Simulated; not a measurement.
# Pressure series in Te

Base system: Te (space group P3_121, No. 152; a = 4.3174 Å, c = 5.9566 Å; made of chains).

Cell and atoms are relaxed at each pressure.

Level of theory: PBEsol/PAW, scalar-relativistic without spin-orbit coupling.

Notes on the quantities. enthalpy: H = E + PV relative to the base's energy.

| case | band gap | enthalpy | volume per atom |
|---|---|---|---|
| base | zero | – | 32.05 Å³ |
| pressure −2 GPa | 0.20 eV | -0.42 eV/atom | 35.06 Å³ |
| pressure 0.9 GPa | zero | +0.18 eV/atom | 31.26 Å³ |
| pressure 2.1 GPa | zero | +0.41 eV/atom | 30.42 Å³ |
| pressure 4.5 GPa | zero | +0.85 eV/atom | 29.02 Å³ |
| pressure 9 GPa | zero | +1.63 eV/atom | 26.38 Å³ |
| pressure 15 GPa | zero | +2.57 eV/atom | 24.17 Å³ |
| pressure 22.5 GPa | zero | +3.66 eV/atom | 22.66 Å³ |
| pressure 30 GPa | zero | +4.69 eV/atom | 21.49 Å³ |

A case with no gap was solved on a k-mesh chosen for an insulator, which is coarse for it. From pressure 9 GPa on, the axis ratios lie over 15 % from the base's, so the cell there is far from its starting form. Spin-orbit coupling, missing from the scalar runs, can matter with Te. Load acts through the strain it causes; cell and atoms are relaxed under it. No phonon test of stability was made. Competing high-pressure phases were not computed. Along this pressure series the structure jumps between pressure 4.5 GPa and pressure 9 GPa; cells beyond that are another form of it. No dispersion term is included in the PBEsol runs. The zero or small gap of Te can change with the level of theory.
